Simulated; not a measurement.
In a bare Mg wire along [11-20], 7 atoms a period, spin-degenerate bands cross the Fermi level 8 times between Γ and the zone edge.

All values below come from PBE (plane waves to 420 eV, PAW). Mesh 1×1×20. No spin polarisation. It repeats along c; a and b span vacuum. An idealised model, cut from the bulk lattice. Only distortions within the start's symmetry and period were free.

### Question
What are the conductance and the two-terminal resistance of a perfect, endless piece?

### Answer
Each crossing on the half of the zone with k > 0 has a partner at −k, so it gives one mode in each direction. Counting spin there are 16 modes, each carrying e²/h = 38.74 μS. G = 16 × 38.74 = 619.8 μS and R = 1/G = 1.61 kΩ, whatever the length. Scattering by phonons, roughness and contacts can only raise R.
